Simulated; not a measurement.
Base system: C in the diamond structure (space group Fd-3m, No. 227).

```
CELL_PARAMETERS angstrom
      0.00000     1.77690     1.77690
      1.77690     0.00000     1.77690
      1.77690     1.77690     0.00000
ATOMIC_POSITIONS crystal
  C  0.00000 0.00000 0.00000
  C  0.25000 0.25000 0.25000
```

Cartesian axes are those of the cell as printed.

Method: PBEsol, spin-orbit coupling left out.

For the base:

| Item | Result |
|---|---|
| Band gap | 4.03 eV |
| Valence-band top at Γ | 0.00, 0.00, 0.00 eV |

Modification: the cell is stretched by 3.00 % along z with no lateral relaxation, atoms relaxed at fixed cell.

### Question
Predict the new band gap, valence-band top at Γ and energy relative to the base.

### Answer
The band gap falls by 0.44 eV (4.03 eV → 3.59 eV); the valence-band top at Γ (three highest levels, from the VBM) changes from 0.00, 0.00, 0.00 eV to 0.00, 0.00, -0.46 eV; the energy grows by 16 meV/atom.

The cells carry an imposed strain or load. No phonon test of stability was made.
